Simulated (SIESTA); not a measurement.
Worked example: self-consistent single point of a (001) slab of SrO (cut from a parent of space group no. 225; 8 atoms in the cell) in SIESTA.

Method of the run: GGA PBEsol, numerical atomic orbitals TZP, PseudoDojo PBEsol standard norm-conserving potentials (rewritten from UPF to PSML) in SIESTA.

```xyz
8
Lattice="3.6304 0.0000 0.0000 -3.6304 3.6304 0.0000 0.0000 0.0000 21.7013" Properties=species:S:1:pos:R:3 pbc="T T T"
O     -1.8152     1.8152     9.5671
O      0.0000     0.0000     7.0000
O     -1.8152     1.8152    14.7013
O      0.0000     0.0000    12.1343
Sr     0.0000     0.0000     9.5671
Sr    -1.8152     1.8152     7.0000
Sr     0.0000     0.0000    14.7013
Sr    -1.8152     1.8152    12.1343
```

Reference input (self-consistent single point, DFT, GGA PBEsol, numerical atomic orbitals TZP, PseudoDojo PBEsol standard norm-conserving potentials (rewritten from UPF to PSML)): XC.functional = GGA; XC.authors = PBEsol; potentials = PseudoDojo PBEsol standard; PAO.BasisSize = TZP; PAO.EnergyShift = 0.01 Ry; MeshCutoff = 350 Ry; kgrid.MonkhorstPack = 4 4 1; OccupationFunction = FD; ElectronicTemperature = 0.05 eV; MaxSCFIterations = 150; SCF.Mixer.Method = Broyden; SCF.Mixer.Weight = 0.2. This run's input differs from it in these lines:

```diff
@@ -34,4 +34,4 @@
 %block kgrid.MonkhorstPack
-    4   0   0  0.0
-    0   4   0  0.0
+    5   0   0  0.0
+    0   5   0  0.0
     0   0   1  0.0
```

Output, abridged:

```
        iscf     Eharris(eV)        E_KS(eV)     FreeEng(eV)     dDmax    Ef(eV) dHmax(eV)
   scf:    1    -5457.385532    -5504.881555    -5504.881555  4.175412 -7.726296 15.789404
   scf:    2    -5524.454486    -5516.306525    -5516.306525  1.852901 -4.985083  7.135050
   scf:    3    -5518.224451    -5518.581156    -5518.581156  1.886368 -4.003725  1.323238
   scf:    4    -5518.677006    -5518.747742    -5518.747742  0.520544 -4.407667  1.092784
   scf:    5    -5518.821331    -5518.789534    -5518.789534  0.120536 -4.098323  0.520540
   [... 4 lines left out ...]
   scf:   10    -5518.804813    -5518.804811    -5518.804811  0.001073 -3.810910  0.001391
   scf:   11    -5518.804812    -5518.804811    -5518.804811  0.000298 -3.810399  0.000710
   scf:   12    -5518.804812    -5518.804811    -5518.804811  0.000134 -3.810201  0.000382
   scf:   13    -5518.804812    -5518.804811    -5518.804811  0.000086 -3.810100  0.000317
SCF Convergence by DM+H criterion
max |DM_out - DM_in|         :     0.0000855365
max |H_out - H_in|      (eV) :     0.0003172885
SCF cycle converged after 13 iterations

Using DM_out to compute the final energy and forces

siesta: E_KS(eV) =            -5518.8048

siesta: E_KS - E_eggbox =     -5518.8048

siesta: Atomic forces (eV/Ang):
     1   -0.000000   -0.000000   -0.055576
     2    0.000000   -0.000000    0.184012
     3    0.000000   -0.000000   -0.183820
     4   -0.000000    0.000000    0.055372
     5   -0.000000    0.000000    0.018653
     6    0.000000   -0.000000   -0.521448
     7   -0.000000    0.000000    0.521843
     8   -0.000000   -0.000000   -0.019059
   Tot    0.000000   -0.000000   -0.000022
   Max    0.521843
   Res    0.160565    sqrt( Sum f_i^2 / 3N )
   Max    0.521843    constrained

   [... lines left out ...]
siesta: FreeEng =     -5518.804811
   [... lines left out ...]

siesta: Cell volume =        286.023441 Ang**3

siesta: Pressure (static):
siesta:                Solid            Molecule  Units
siesta:           0.00004746          0.00001326  Ry/Bohr**3
siesta:           0.00435777          0.00121704  eV/Ang**3
siesta:           6.98191409          1.94990971  kBar

siesta: Electric dipole (a.u.)  =   -0.000000   -0.000000   -0.000004
siesta: Electric dipole (Debye) =   -0.000000   -0.000000   -0.000011
```

The run converged in 13 iterations. Against the reference run the free energy drops by 2.7 meV/atom, the largest force goes from 0.511 to 0.522 eV/Å and the gap on the mesh moves little (2.486 to 2.491 eV).

The starting cell has typed, rounded lattice constants, without a prior relaxation at this level. The slab is cut from that crystal, and its faces are unrelaxed. Its lattice was rescaled by up to half a per cent. Spin polarisation is off, though cut faces can carry moments; a gap of a slab can lie between surface states. Values carry the incompleteness of an atom-centred basis. The basis of the alkali or alkaline-earth atoms may lack their empty d shell, which can raise the gap.

Cost on one core of a shared machine: roughly 90 s.
